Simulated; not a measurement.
Consider a (10-10) superlattice of 4 layers of AlP and 4 of ZnSe (both in the wurtzite type), in-plane lattice that of ZnSe; the cell holds Al8P8Zn8Se8 (AlP and ZnSe held in this type, which need not be the stable form). Offsets are the edge of ZnSe less that of AlP.

Levels used, each named beside its values: PBE (plane waves to 420 eV, PAW); HSE06 (plane waves to 420 eV, PAW). Geometries and values that name no level are of the first. No spin–orbit coupling; PBE gaps are too small against experiment. Its k-point mesh 6×4×1, Fermi–Dirac width 0.01 eV. HSE06 ran on meshes of its own (5×3×3); its edges and gaps are taken over the mesh and over extra points off it, mostly where PBE has its edges.

Task: Predict its period, gap and band alignment.

Result: 
| Quantity | Value |
|---|---|
| period | 27.15 Å |
| in-plane lattice vector | 4.048 Å |
| strain of bulk AlP held on this lattice, in plane and along the normal | +4.11 and +4.15 %, then -2.40 % |
| PBE gap of the superlattice over the mesh and listed points off it | 1.49 eV |
| valence offset, ZnSe less AlP (PBE) | -0.29 eV |
| valence offset, ZnSe less AlP (HSE06 edges on the PBE line-up) | -0.47 eV |
